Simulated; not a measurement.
Amorphous alumina (Al$_{24}$O$_{36}$)

Preparation: random packing, a CHGNet melt and quench, and a DFT relaxation. O atoms were pushed apart under 1.9 Å during the dynamics, to hinder bonds among them. The hot cell started wider than the set density and was brought back towards it in steps. It is the lowest in DFT energy of 2 quenches. It is a model cell: composition and starting density were chosen by hand, and all elements were melted together. No dispersion term was used. It was annealed in between by ab initio MD, 161 steps of 2.0 fs from 1650 K.

Methods: PBE, scalar-relativistic without spin-orbit coupling; r2SCAN, scalar-relativistic without spin-orbit coupling; HSE06, scalar-relativistic without spin-orbit coupling; PBE0, scalar-relativistic without spin-orbit coupling. Geometry, pressure, stress and energy are those of the PBE run. Its sampling: a 2×2×2 Γ-centred mesh; Fermi-Dirac width 0.02 eV; no spin polarisation. Other functionals are single points at the zone centre (r2SCAN at 500 eV; exact exchange cut at the cell's faces), free to take moments where seeds were set. At PBE the levels at the filled edge of the gap are localised (band-tail or defect states), and the nearest spread-out levels lie 3.8 eV apart at the zone centre.

```json
{
  "number_of_atoms_in_the_cell": "60",
  "Density (volume relaxed, without dispersion)": "3.11 g/cm³",
  "volume_per_atom": "10.90 Å³",
  "Pressure on a 2×2×2 Γ-centred mesh": "0.05 GPa",
  "Largest force and stress component on that mesh (the relaxation ran on the zone centre alone)": "0.05 eV/Å and 1.7 GPa",
  "Energy relative to corundum (lowest mix at this level among the phases computed, not always the ambient ones)": "0.175 eV/atom",
  "Level gap on a 2×2×2 Γ-centred mesh (PBE)": "3.45 eV",
  "Level gap at the zone centre (PBE)": "3.44 eV",
  "Level gap at the zone centre (r2SCAN)": "4.11 eV",
  "Level gap at the zone centre (HSE06)": "5.16 eV",
  "Level gap at the zone centre (PBE0)": "5.91 eV"
}
```

Neighbours within Al-Al 2.66 Å, Al-O 2.28 Å, O-O 1.58 Å count as bonded. Two cations that share two anions don't count as bonded, nor two that share one unless they lie closer than Al-Al 2.59 Å.

```
Item                                                               Value
---------------------------------  -------------------------------------
Mean coordination of Al by anions   4.50 (14 with 4, 8 with 5, 2 with 6)
Mean coordination of O              3.00 (2 with 2, 32 with 3, 2 with 4)
Mean Al-O bond                     1.848 Å (spread 0.086 Å, 108 counted)
Bond angle at Al                               mean 107.3°, spread 22.5°
```

Its density started from a set value of 2.97 g/cm³. The quench (nominally 280 K/ps over its main leg) was far faster than any real one, so the model tends to hold more defects than a real film. Values belong to this one cell and scatter from quench to quench. The volume was free in the relaxation, at fixed shape. Stress components on the final sampling reach 1.7 GPa.
